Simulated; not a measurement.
```yaml
crystal:
  lattice:
    - [4.39963, 0.00000, 0.00000]
    - [0.00000, 6.20110, 0.00000]
    - [0.00000, 0.00000, 30.97204]
  atoms:
    - { symbol: Al, position: [0.00000, 0.96924, 0.99664] }
    - { symbol: Sb, position: [0.50000, 0.21380, 0.00216] }
    - { symbol: Al, position: [0.50000, 0.46826, 0.07171] }
    - { symbol: Sb, position: [0.00000, 0.71880, 0.06891] }
    - { symbol: Al, position: [0.00000, 0.96720, 0.14084] }
    - { symbol: Sb, position: [0.50000, 0.21770, 0.14225] }
    - { symbol: Al, position: [0.50000, 0.46807, 0.21284] }
    - { symbol: Sb, position: [0.00000, 0.71912, 0.21284] }
    - { symbol: Al, position: [0.00000, 0.96720, 0.28483] }
    - { symbol: Sb, position: [0.50000, 0.21770, 0.28342] }
    - { symbol: Al, position: [0.50000, 0.46826, 0.35396] }
    - { symbol: Sb, position: [0.00000, 0.71880, 0.35676] }
    - { symbol: Al, position: [0.00000, 0.96924, 0.42903] }
    - { symbol: Sb, position: [0.50000, 0.21380, 0.42351] }
    - { symbol: Hg, position: [0.50000, 0.50318, 0.49045] }
    - { symbol: Se, position: [0.00000, 0.77619, 0.49718] }
    - { symbol: Hg, position: [0.00000, 0.04576, 0.56980] }
    - { symbol: Se, position: [0.50000, 0.29331, 0.56882] }
    - { symbol: Hg, position: [0.50000, 0.53538, 0.64144] }
    - { symbol: Se, position: [0.00000, 0.78834, 0.64027] }
    - { symbol: Hg, position: [0.00000, 0.03217, 0.71284] }
    - { symbol: Se, position: [0.50000, 0.28632, 0.71284] }
    - { symbol: Hg, position: [0.50000, 0.53538, 0.78424] }
    - { symbol: Se, position: [0.00000, 0.78834, 0.78540] }
    - { symbol: Hg, position: [0.00000, 0.04576, 0.85588] }
    - { symbol: Se, position: [0.50000, 0.29331, 0.85685] }
    - { symbol: Hg, position: [0.50000, 0.50318, 0.93522] }
    - { symbol: Se, position: [0.00000, 0.77619, 0.92849] }
```

The numbers are results of PBE (plane waves to 420 eV, PAW), not measurements. Spin–orbit coupling is left out; with elements this heavy it can move edges by tenths of an eV. Its k-point mesh 7×5×1, Fermi–Dirac width 0.01 eV.

Problem. This cell holds two materials in layers. Name them, and give its gap.

Solution. A (110) superlattice of 7 layers of AlSb and 7 of HgSe (both in the zinc blende type), in-plane lattice that of GaSb; the cell holds Al7Sb7Hg7Se7; the substrate's cell, relaxed on its own mesh, departs from cubic by 0.3 %.
The strain of bulk AlSb held on this lattice, in plane and along the normal is -0.05 and -0.38 %, then +0.17 % and the strain of bulk HgSe held on this lattice, in plane and along the normal comes out as -0.61 and -0.95 %, then +0.80 %. The PBE gap of the superlattice over the mesh and listed points off it comes out as under 0.05 eV.
